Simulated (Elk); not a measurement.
**How far to go with the k-point mesh: Rb (Im-3m, 1 atom in the cell)**

```
CELL_PARAMETERS angstrom
     -2.83347     2.83347     2.83347
      2.83347    -2.83347     2.83347
      2.83347     2.83347    -2.83347
ATOMIC_POSITIONS crystal
  Rb 0.00000 0.00000 0.00000
```

Computed with Elk 10.2.4 with LDA (PW92), all-electron FP-LAPW, Elk's shipped species files, APW+lo basis with extra local orbitals.

Base settings: xctype = 3; rgkmax = 8; stype = 3; swidth = 0.00367493 Ha; ngridk = 4 4 4; gmaxvr = 14 1/bohr; nxlo = 2; lorbcnd = true; lmaxi = 3.

The second cell is the first with its lattice scaled by 0.98.

Only quantities that move along the ladder and can be compared are tabulated.

The starting cell has typed, rounded lattice constants, without a prior relaxation at this level. Its lattice was rescaled by up to half a per cent. Values depend on the basis (sphere radii, cutoffs, local orbitals), which need not be converged.

```tsv
ngridk	free energy less the last step's (meV/atom)	energy of the compressed cell less the first (meV/atom)
2 2 2	302.51	-16.46
3 3 3	-81.02	-15.62
4 4 4	35.94	-8.81
5 5 5	-6.87	-11.86
7 7 7	-1.91	-11.75
9 9 9	-1.17	-11.58
11 11 11	-0.37	-11.56
13 13 13	-0.04	-11.47
15 15 15	0.03	-11.44
18 18 18	0.00	-11.44
```

Coarsest ngridk that holds the energy of the compressed cell less the first within 0.5 meV/atom of the last step, with all finer ones: 5 5 5; the step before is off by 2.6 meV/atom.

Coarsest ngridk that holds the free energy within 0.5 meV/atom of the last step, with all finer ones: 11 11 11; the step before is off by 1.2 meV/atom.

The energy difference between the two cells stays within 1 meV/atom of the last step's from 5 5 5 on, the total only from 11 11 11 on: much of the error is common to both cells and cancels.
